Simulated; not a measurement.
Electronic density of states of amorphous Hf18O36Ti, density 8.96 g/cm³, on a 2×2×2 Γ-centred mesh with a Gaussian width of 0.1 eV; energies count from the Fermi level, whose place inside the gap is arbitrary. Cell and mesh are small, so fine structure isn't converged. Calculation: PBE, scalar-relativistic without spin-orbit coupling (plane waves to 420 eV, PAW). Sampling: a 2×2×2 Γ-centred mesh; Fermi-Dirac width 0.01 eV; collinear spin, started from moments on atoms (at the end a net moment of 0.0 μB, with unpaired spins of both signs, a broken-symmetry state; no other order was tried). The usual formal charges leave 4 electrons over, so the level spacing at the Fermi energy parts defect or band states and needn't be the band gap. In the spin-polarised cell the level spacing at the Fermi energy can part levels of unlike spin. At PBE the levels at the filled edge of the gap are localised (band-tail or defect states).

A CHGNet melt-quench gave the starting glass, which DFT then relaxed. O atoms were pushed apart under 1.9 Å during the dynamics, to hinder bonds among them. The hot cell started wider than the set density and was brought back towards it in steps. It is the lowest in DFT energy of 2 quenches. It is a model cell: composition and starting density were chosen by hand, and all elements were melted together. No dispersion term was used. Its density started from a set value of 8.96 and ended at 8.96 g/cm³. The quench (nominally 300 K/ps over its main leg) was far faster than any real one, so the model tends to hold more defects than a real film. A cell of this size samples the disorder only roughly. The volume was held where the preparation left it, at a PBE pressure of 0.1 GPa. Stress components on the final sampling reach 1.6 GPa. On a 2×2×2 Γ-centred mesh force components of up to 0.25 eV/Å stay, since the relaxation ran on the zone centre alone. Cycles of charging lowered its energy after that relaxation.

(E - EF (eV), states/(eV atom)): (-12.00, 0.00); (-11.90, 0.00); (-11.80, 0.00); (-11.70, 0.00); (-11.60, 0.00); (-11.50, 0.00); (-11.40, 0.00); (-11.30, 0.00); (-11.20, 0.00); (-11.10, 0.00); (-11.00, 0.00); (-10.90, 0.00); (-10.80, 0.00); (-10.70, 0.00); (-10.60, 0.00); (-10.50, 0.00); (-10.40, 0.00); (-10.30, 0.00); (-10.20, 0.00); (-10.10, 0.00); (-10.00, 0.00); (-9.90, 0.00); (-9.80, 0.00); (-9.70, 0.00); (-9.60, 0.00); (-9.50, 0.00); (-9.40, 0.00); (-9.30, 0.00); (-9.20, 0.00); (-9.10, 0.00); (-9.00, 0.00); (-8.90, 0.00); (-8.80, 0.00); (-8.70, 0.01); (-8.60, 0.11); (-8.50, 0.29); (-8.40, 0.43); (-8.30, 0.56); (-8.20, 0.65); (-8.10, 0.67); (-8.00, 0.67); (-7.90, 0.66); (-7.80, 0.71); (-7.70, 0.72); (-7.60, 0.83); (-7.50, 0.89); (-7.40, 0.88); (-7.30, 0.93); (-7.20, 0.93); (-7.10, 0.88); (-7.00, 0.87); (-6.90, 0.83); (-6.80, 0.81); (-6.70, 0.88); (-6.60, 0.80); (-6.50, 0.72); (-6.40, 0.79); (-6.30, 0.89); (-6.20, 0.87); (-6.10, 0.85); (-6.00, 0.84); (-5.90, 0.81); (-5.80, 0.85); (-5.70, 0.88); (-5.60, 0.89); (-5.50, 0.96); (-5.40, 0.93); (-5.30, 0.88); (-5.20, 0.90); (-5.10, 0.90); (-5.00, 0.92); (-4.90, 0.98); (-4.80, 0.96); (-4.70, 0.92); (-4.60, 0.90); (-4.50, 0.86); (-4.40, 0.88); (-4.30, 0.79); (-4.20, 0.73); (-4.10, 0.81); (-4.00, 0.85); (-3.90, 0.76); (-3.80, 0.59); (-3.70, 0.30); (-3.60, 0.06); (-3.50, 0.00); (-3.40, 0.00); (-3.30, 0.00); (-3.20, 0.00); (-3.10, 0.00); (-3.00, 0.00); (-2.90, 0.00); (-2.80, 0.00); (-2.70, 0.00); (-2.60, 0.00); (-2.50, 0.00); (-2.40, 0.00); (-2.30, 0.00); (-2.20, 0.00); (-2.10, 0.00); (-2.00, 0.00); (-1.90, 0.00); (-1.80, 0.00); (-1.70, 0.00); (-1.60, 0.00); (-1.50, 0.00); (-1.40, 0.00); (-1.30, 0.00); (-1.20, 0.00); (-1.10, 0.00); (-1.00, 0.00); (-0.90, 0.02); (-0.80, 0.08); (-0.70, 0.15); (-0.60, 0.16); (-0.50, 0.11); (-0.40, 0.04); (-0.30, 0.08); (-0.20, 0.07); (-0.10, 0.01); (0.00, 0.00); (0.10, 0.01); (0.20, 0.07); (0.30, 0.17); (0.40, 0.20); (0.50, 0.22); (0.60, 0.30); (0.70, 0.41); (0.80, 0.53); (0.90, 0.56); (1.00, 0.50); (1.10, 0.52); (1.20, 0.55); (1.30, 0.62); (1.40, 0.63); (1.50, 0.63); (1.60, 0.71); (1.70, 0.72); (1.80, 0.68); (1.90, 0.72); (2.00, 0.76); (2.10, 0.74); (2.20, 0.80); (2.30, 0.78); (2.40, 0.72); (2.50, 0.69); (2.60, 0.69); (2.70, 0.72); (2.80, 0.73); (2.90, 0.76); (3.00, 0.76); (3.10, 0.70); (3.20, 0.66); (3.30, 0.65); (3.40, 0.64)

The level spacing at the Fermi energy on this mesh is 0.44 eV; the broadening fills part of it in the curve.
